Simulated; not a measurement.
Surface: Si(100) 2x1 dimer surface, one row of 4 dimers, 5 layers, bottom layer H-capped and fixed, every top atom capped by H; cell 7.7 x 15.3 Å; H removed to leave two bare sites on neighbouring dimers; about 5 Å thick over its heavy atoms, 24 atoms held; the lower dihydride is canted and the layers over it are shifted sideways by a few tenths of an Å, alike in all states. Method: PBE-D3(BJ) (plane waves to 420 eV, PAW). k mesh 2 x 1 x 1. Some slab states, those with an expected open shell, are spin-polarised and the others are not. A thicker slab, a larger cell or a denser mesh can move such energies by a tenth of an eV or more. Energies are static: no zero-point or thermal part. Relaxed states are local minima reached from one prepared geometry each.

One PH3 a cell is brought to Si(100)-2x1:H with two bare sites on neighbouring dimers. Relaxed result near the molecule:

| atom | x (Å) | y (Å) | z (Å) |
|---|---|---|---|
| Si(3) | 4.079 | 4.478 | 7.609 |
| Si(33) | 4.090 | 8.311 | 7.607 |
| H(59) | 8.819 | 8.294 | 9.007 |
| H(61) | 4.619 | 12.117 | 9.006 |
| P(a0) | 4.857 | 8.143 | 9.746 |
| H(a1) | 4.620 | 4.466 | 9.010 |
| H(a2) | 6.221 | 8.380 | 9.372 |
| H(a3) | 4.629 | 9.526 | 10.045 |

**Question.** What is the energy change on dissociative adsorption against the free PH3 and the slab before, and how much of it is dispersion?

**Answer.** -2.55 eV (negative: bound); the D3 term gives -0.17 eV of it. Bonds to the surface: Si(3)-H(a1) 1.50 Å, Si(33)-P(a0) 2.28 Å. One P-H bond is broken, leaving PH2 on one Si and H on the Si of the neighbouring dimer. This dissociated state was set up as such, so the energy says nothing about a barrier or about whether PH3 breaks up by itself on arrival.
